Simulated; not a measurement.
Input and output of a dielectric-response calculation for LaCuO₂ (R-3m, 4 atoms in the cell).

Method: LDA (PW92), default PAW files made with PBE (plane waves).

```
CELL_PARAMETERS angstrom
      1.92851     1.11343     5.65017
     -1.92851     1.11343     5.65017
      0.00000    -2.22686     5.65017
ATOMIC_POSITIONS crystal
  La 0.50000 0.50000 0.50000
  Cu 0.00000 0.00000 0.00000
  O  0.10640 0.10640 0.10640
  O  0.89360 0.89360 0.89360
```

Reference input (self-consistent single point, DFT, LDA (PW92), plane waves, default PAW files made with PBE): basis.ecutwfc = 420 eV; kpoints.mp_grid.grid = 8 8 8; hamiltonian.xc = lda; hamiltonian.pseudopotentials = {kind: paw} (the program's default PAW files); scf.occupations.method = fixed. This run's input differs from it in these lines:

Input:
```diff
@@ -13,3 +13,3 @@
 kpoints:
-  mp_grid: { grid: [8, 8, 8] }
+  mp_grid: { grid: [5, 5, 5] }
 hamiltonian:
@@ -19,6 +19,4 @@
   occupations: { method: fixed }
-output:
-  forces: true
-  eigenvalues: true
-  stress: true
+dielectric:
+  field_mesh: kpoints
```

The program printed (abridged):

```
SCF iter   1: F=—  HF=-13746.545377 eV  |F-HF|=—  |Δ(HF+E_count)|=         —  Δρ=1.69e-2  dr2=1.79e-1  ethr=1.77e-3  ⟨swp⟩=4.5  Hψ=3534  notcnv=0  defer=78
all-band conjugate gradients solve this SCF's bands
preconditioner: auto → Resta (q_TF=auto, 2.489 Å⁻¹)
SCF iter   2: F=—  HF=-13746.514297 eV  |F-HF|=—  |Δ(HF+E_count)|=   3.11e-2  Δρ=8.39e-3  dr2=3.33e-2  ethr=4.27e-4  ⟨swp⟩=2.6  Hψ=1926  notcnv=0  defer=82
   [... lines left out ...]
SCF iter   8: F=—  HF=-13746.505407 eV  |F-HF|=—  |Δ(HF+E_count)|=   1.08e-5  Δρ=5.50e-6  dr2=2.25e-8  ethr=5.64e-10  ⟨swp⟩=2.2  Hψ=1676  notcnv=0  defer=43
SCF iter   9: F=—  HF=-13746.505407 eV  |F-HF|=—  |Δ(HF+E_count)|=   1.56e-9  Δρ=3.00e-6  dr2=4.98e-9  ethr=5.36e-11  ⟨swp⟩=2.0  Hψ=1442  notcnv=0  defer=43
SCF iter  10: F=—  HF=-13746.505407 eV  |F-HF|=—  |Δ(HF+E_count)|=  1.11e-10  Δρ=5.85e-7  dr2=1.99e-10  ethr=1.19e-11  ⟨swp⟩=2.0  Hψ=1338  notcnv=0  defer=43
SCF iter  11: F=-13746.505407 eV  HF=-13746.505407 eV  |F-HF|=7.28e-12  |Δ(HF+E_count)|=  2.91e-11  Δρ=2.08e-7  dr2=2.40e-11  ethr=1.00e-12  ⟨swp⟩=9.7  Hψ=4003  notcnv=0
SCF 1 converged in 11 iterations: F = -13746.505407 eV  dr2 = 2.40e-11
DFPT response loops at Γ: preconditioner auto → Resta (q_TF=auto, 2.489 Å⁻¹)  ε∞=4.7 (no band partly filled) …
   [... lines left out ...]
WARN: field response: the 5×5×5 k-mesh looks too coarse for the field response at k = (0.0000, 0.2000, -0.4000), direct gap 2.748 eV …
Free energy (F): -13746.505407 eV
Fermi energy:    7.531895 eV
   [... lines left out ...]
         0.00000   -2.12281    0.00000
         0.00000    0.00000   -2.31889
    site 3:
        -2.12281   -0.00000   -0.00000
         0.00000   -2.12281    0.00000
         0.00000    0.00000   -2.31889
  Z* charge neutrality: 3.569e-6 e pre-enforcement
  k-mesh period / interband length: 19.3 Å / 1.42 Å = 13.56 at k = (0.0000, 0.2000, -0.4000), direct gap 2.748 eV — UNDER 14: by this measure the k-mesh is too coarse for the response
```

The run converged in 11 iterations. 

Summary of the result:
- Free energy E − TS (on the zero of these files) = -13746.5054 eV
- Top of the valence band (on the code's own zero) = 7.53 eV
- Gap on the k-point mesh = 2.72 eV
- ε∞ at this k-point mesh, which may be far from converged in small-gap cells (xx, yy, zz) = 4.91, 4.91, 4.58
- Born charges at this mesh (mean of the diagonal, e) = La 4.15, Cu 0.23, O -2.19, O -2.19

The starting cell comes from a database of computed structures (which also holds hypothetical and non-ambient phases and stackings), without a prior relaxation at this level. Its lattice was rescaled by up to half a per cent.

Cost on one core of a shared machine: roughly 2 min.
